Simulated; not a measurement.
## A computed series for CaS: pressure series

The parent structure is CaS in the rock salt structure (space group Fm-3m, No. 225; a = 5.7120 Å).

Cell and atoms are relaxed at each pressure.

Computed with Kohn–Sham DFT with the PBE functional, run with PAW and 420 eV plane waves, without spin-orbit coupling.

Notes on the quantities. hole mass: degenerate bands, along [100].

```csv
change,band gap,hole mass,electron mass
base,2.38 eV,"0.23, 1.2, 1.2 mₑ (at Γ)","1.4 mₑ along k, 0.31 mₑ across (at X)"
pressure −2 GPa,2.46 eV,"0.23, 1.3, 1.3 mₑ (at Γ)","1.4 mₑ along k, 0.33 mₑ across (at X)"
pressure −1 GPa,2.42 eV,"0.23, 1.2, 1.2 mₑ (at Γ)","1.4 mₑ along k, 0.32 mₑ across (at X)"
pressure 0.3 GPa,2.37 eV,"0.23, 1.2, 1.2 mₑ (at Γ)","1.4 mₑ along k, 0.31 mₑ across (at X)"
pressure 0.7 GPa,2.36 eV,"0.23, 1.2, 1.2 mₑ (at Γ)","1.4 mₑ along k, 0.31 mₑ across (at X)"
pressure 1.5 GPa,2.33 eV,"0.23, 1.2, 1.2 mₑ (at Γ)","1.4 mₑ along k, 0.31 mₑ across (at X)"
pressure 3 GPa,2.27 eV,"0.22, 1.2, 1.2 mₑ (at Γ)","1.4 mₑ along k, 0.30 mₑ across (at X)"
pressure 5 GPa,2.20 eV,"0.22, 1.1, 1.1 mₑ (at Γ)","1.4 mₑ along k, 0.29 mₑ across (at X)"
pressure 7.5 GPa,2.11 eV,"0.21, 1.1, 1.1 mₑ (at Γ)","1.4 mₑ along k, 0.28 mₑ across (at X)"
pressure 10 GPa,2.03 eV,"0.21, 1.1, 1.1 mₑ (at Γ)","1.4 mₑ along k, 0.27 mₑ across (at X)"
```

Load acts through the strain it causes; cell and atoms are relaxed under it. Masses are band curvatures over ±0.01 Å⁻¹ around the edge. Along k means along the line from Γ to the band edge. No phonon test of stability was made. No other phases were tried under pressure.
